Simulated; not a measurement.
Start from BaTiO3 (space group P4mm, No. 99).

```yaml
crystal:
  lattice:
    - [3.97275, 0.00000, 0.00000]
    - [0.00000, 3.97275, 0.00000]
    - [0.00000, 0.00000, 4.11229]
  atoms:
    - { symbol: Ti, position: [0.50000, 0.50000, 0.45228] }
    - { symbol: Ba, position: [0.00000, 0.00000, 0.93419] }
    - { symbol: O, position: [0.50000, 0.50000, 0.89527] }
    - { symbol: O, position: [0.50000, 0.00000, 0.41213] }
    - { symbol: O, position: [0.00000, 0.50000, 0.41213] }
```

Cartesian axes are those of the cell as printed.

All numbers come from r2SCAN, spin-orbit coupling left out, earlier PAW set.

Before the change:

| Property | Result |
|---|---|
| Smallest direct gap | 2.70 eV |
| Band gap | 2.23 eV |
| Pressure | 0.00 GPa |
| Shortest interatomic distance | 1.822 Å |

Now apply this change: the cell is stretched by 0.86 % along x with no lateral relaxation, atoms relaxed at fixed cell.

**Question.** Estimate the effect on the smallest direct gap.

**Answer.** The smallest direct gap falls by 0.02 eV to 2.68 eV.

**Question.** Estimate the effect on the band gap.

**Answer.** The band gap drops by 0.017 eV, from 2.23 eV to 2.22 eV.

**Question.** Estimate the effect on the pressure.

**Answer.** The pressure (mean of the normal stresses, compression positive) goes from zero to -1.38 GPa.

**Question.** How does this affect the energy relative to the base?

**Answer.** The energy rises by 0.9 meV/atom.

**Question.** What happens to the shortest interatomic distance?

**Answer.** The shortest interatomic distance shrinks by 0.003 Å (1.822 Å → 1.819 Å).

The changed cell carries an imposed strain; the starting cell is relaxed. No phonon test of stability was made. All final runs are without spin polarisation.
